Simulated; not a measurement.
We look at the formation energy of V_W in W (bcc, Im-3m). Reaction: 53 W (bcc) → cell A.

Cell A: a supercell of 54 sites of W (bcc, Im-3m) with one empty W site amid 8 W; spin state with PBE: run without spin, k-point mesh 4×4×4.
```xyz
53
Lattice="9.5515 0.0000 0.0000 0.0000 9.5515 0.0000 0.0000 0.0000 9.5515" Properties=species:S:1:pos:R:3 pbc="T T T"
W      1.5777     1.5777     1.5777
W      0.0000     0.0000     3.1593
W      1.5903     1.5903     4.7758
W      0.0000     0.0000     6.3922
W      1.5777     1.5777     7.9738
W      0.0000     3.1593     0.0000
W      1.5903     4.7758     1.5903
W      0.0000     3.1780     3.1780
W      1.5884     4.7758     4.7758
W      0.0000     3.1780     6.3735
W      1.5903     4.7758     7.9612
W      0.0000     6.3922     0.0000
W      1.5777     7.9738     1.5777
W      0.0000     6.3735     3.1780
W      1.5903     7.9612     4.7758
W      0.0000     6.3735     6.3735
W      1.5777     7.9738     7.9738
W      3.1593     0.0000     0.0000
W      4.7758     1.5903     1.5903
W      3.1780     0.0000     3.1780
W      4.7758     1.5884     4.7758
W      3.1780     0.0000     6.3735
W      4.7758     1.5903     7.9612
W      3.1780     3.1780     0.0000
W      4.7758     4.7758     1.5884
W      3.1793     3.1793     3.1793
W      4.7758     4.7758     4.7758
W      3.1793     3.1793     6.3722
W      4.7758     4.7758     7.9631
W      3.1780     6.3735     0.0000
W      4.7758     7.9612     1.5903
W      3.1793     6.3722     3.1793
W      4.7758     7.9631     4.7758
W      3.1793     6.3722     6.3722
W      4.7758     7.9612     7.9612
W      6.3922     0.0000     0.0000
W      7.9738     1.5777     1.5777
W      6.3735     0.0000     3.1780
W      7.9612     1.5903     4.7758
W      6.3735     0.0000     6.3735
W      7.9738     1.5777     7.9738
W      6.3735     3.1780     0.0000
W      7.9612     4.7758     1.5903
W      6.3722     3.1793     3.1793
W      7.9631     4.7758     4.7758
W      6.3722     3.1793     6.3722
W      7.9612     4.7758     7.9612
W      6.3735     6.3735     0.0000
W      7.9738     7.9738     1.5777
W      6.3722     6.3722     3.1793
W      7.9612     7.9612     4.7758
W      6.3722     6.3722     6.3722
W      7.9738     7.9738     7.9738
```

Reference: W (bcc, Im-3m), 54 atoms in the cell, the relaxed perfect crystal repeated, atoms not moved again; spin state with PBE: run without spin, k-point mesh 4×4×4 on the run's own vectors.

Computed with an electronic-structure code (plane waves, PAW), its PAW set soft_1, cutoff 500 eV. The structures are at rest with PBE, within the held lattices; other levels are single points on them. Neutral cells; Fermi-Dirac smearing of at most 0.10 eV in the solids, energies taken to zero width. The lattices are those relaxed with PBE, so at other levels the solids can be strained. Larger cells are relaxed from a start prepared with the learned potential CHGNet, on a coarser mesh till forces fall under 0.03 eV/Å, which some starts already meet. A dispersion term (D3(BJ), or D4 for r2SCAN) was computed beside these levels and is taken off wherever the name lacks it. Space groups of crystals are read within 0.01 Å. Static lattices, no vibrational contributions. The structures are the rest points that the relaxations reached, not proven lowest. Spin-orbit coupling is left out. No correction for cell size. Mesh and cell size may move defect energies by 0.1 eV or more. Cell A has symmetry Pm-3m within 0.02 Å and got no random move, so less symmetric positions, which may lie lower, weren't tried.

Q: What value does r2SCAN give?

A: 3.83 eV, for 53 W (bcc) → cell A.

The program is a quantum-chemistry and plane-wave code.
